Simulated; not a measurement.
Start from InP in the zinc blende structure (space group F-43m, No. 216; a = 5.8782 Å).

One thing is altered: full substitution P → Bi; the structure is relaxed again.

Levels (PAW): PBEsol (420 eV, no spin-orbit coupling); PBEsol+SOC (420 eV, spin-orbit coupling included).

The geometry is relaxed with PBEsol.

| Property | Value |
|---|---|
| PBEsol pressure | 0.0 GPa |

With PBEsol+SOC at the same geometry, the pressure goes from zero to 0.5 GPa.

Single points use the geometry relaxed with PBEsol. Differences between runs with and without spin-orbit coupling are approximate. No phonon test of stability was made. For InBi in this form, whether it has been made was not checked.
